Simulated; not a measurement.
Input and output of a self-consistent single point for a (001) slab of SrHI (cut from a parent of space group no. 129; 6 atoms in the cell) (unnamed code).

Method of the run: PBEsol, default PAW files made with PBE (plane waves; the unnamed code).

```
SrHI
1.0
    4.30244     0.00000     0.00000
    0.00000     4.30244     0.00000
    0.00000     0.00000    19.75311
Sr H I
2 2 2
Direct
  0.00000   0.50000   0.56684
  0.50000   0.00000   0.43316
  0.50000   0.50000   0.50000
  0.00000   0.00000   0.50000
  0.00000   0.50000   0.35437
  0.50000   0.00000   0.64563
```

Reference input (self-consistent single point, DFT, PBEsol, plane waves, default PAW files made with PBE): basis.ecutwfc = 420 eV; kpoints.mp_grid.grid = 5 5 1; hamiltonian.xc = pbesol; hamiltonian.pseudopotentials = {kind: paw} (the program's default PAW files); scf.occupations.method = fermi_dirac; scf.occupations.width = 0.05 eV. This run's input differs from it in these lines:

Unnamed-code input:
```diff
@@ -14,3 +14,3 @@
 basis:
-  ecutwfc: 420.0
+  ecutwfc: 210.0
 kpoints:
```

Output, abridged:

```
SCF iter   1: F=—  HF=-21875.744939 eV  |F-HF|=—  |Δ(HF+E_count)|=         —  Δρ=1.51e-2  dr2=4.48e-1  ethr=1.77e-3  ⟨swp⟩=15.8  Hψ=1304  notcnv=0
all-band conjugate gradients solve this SCF's bands
preconditioner: auto → Resta (q_TF=auto, 1.996 Å⁻¹)
SCF iter   2: F=—  HF=-21875.311830 eV  |F-HF|=—  |Δ(HF+E_count)|=   4.33e-1  Δρ=5.59e-3  dr2=5.06e-2  ethr=8.00e-4  ⟨swp⟩=3.0  Hψ=462  notcnv=0  defer=12
   [... lines left out ...]
SCF iter   4: F=—  HF=-21875.285601 eV  |F-HF|=—  |Δ(HF+E_count)|=   2.07e-3  Δρ=4.80e-4  dr2=1.32e-3  ethr=2.05e-5  ⟨swp⟩=3.0  Hψ=398  notcnv=0  defer=12
SCF iter   5: F=—  HF=-21875.285414 eV  |F-HF|=—  |Δ(HF+E_count)|=   1.87e-4  Δρ=1.23e-4  dr2=4.05e-5  ethr=2.37e-6  ⟨swp⟩=2.0  Hψ=247  notcnv=0  defer=12
SCF iter   6: F=—  HF=-21875.285350 eV  |F-HF|=—  |Δ(HF+E_count)|=   6.45e-5  Δρ=1.95e-5  dr2=1.46e-6  ethr=7.23e-8  ⟨swp⟩=2.8  Hψ=360  notcnv=0  defer=12
SCF iter   7: F=-21875.285350 eV  HF=-21875.285350 eV  |F-HF|=1.33e-8  |Δ(HF+E_count)|=   4.32e-7  Δρ=4.30e-6  dr2=6.59e-8  ethr=1.79e-10  ⟨swp⟩=12.0  Hψ=1126  notcnv=0
SCF 1 converged in 7 iterations: F = -21875.285350 eV  dr2 = 6.59e-8
Free energy (F): -21875.285350 eV
Internal energy: -21875.285350 eV  (E = F + TS)
E sigma→0 (E₀):  -21875.285350 eV
Fermi energy:    0.545362 eV
--- Forces (eV/Å), atoms counted from 1 ---
  atom   1  Sr    -0.00000000     0.00000000     0.04320324
  atom   2  Sr    -0.00000000     0.00000000    -0.04320324
  atom   3  H     -0.00000000     0.00000000     0.00000000
  atom   4  H     -0.00000000     0.00000000     0.00000000
  atom   5  I      0.00000000     0.00000000     0.18563505
  atom   6  I      0.00000000     0.00000000    -0.18563505
--- Stress (GPa, compression-positive) ---
       -0.776728       0.000000       0.000000
        0.000000      -0.776728       0.000000
        0.000000       0.000000      -0.496100
  P = ⅓ Tr σ = -0.6832 GPa (-6.832 kbar)
  The stress holds the Pulay correction. Without it, at fixed plane waves, as pw.x and ABINIT print it: P = -33.0077 GPa
```

The run converged in 7 iterations. Against the reference run the free energy goes up by 2.02 eV/atom, the largest force goes from 0.165 to 0.186 eV/Å and the gap on the mesh goes from 3.847 to 3.895 eV.

The starting cell comes from a database of computed structures (which also holds hypothetical and non-ambient phases and stackings), without a prior relaxation at this level. The slab is cut from that crystal, and its faces are unrelaxed. Its lattice was rescaled by up to half a per cent. Spin-orbit coupling is off. Spin polarisation is off, though cut faces can carry moments; a gap of a slab can lie between surface states. The cutoff lies below the one recommended for these files.
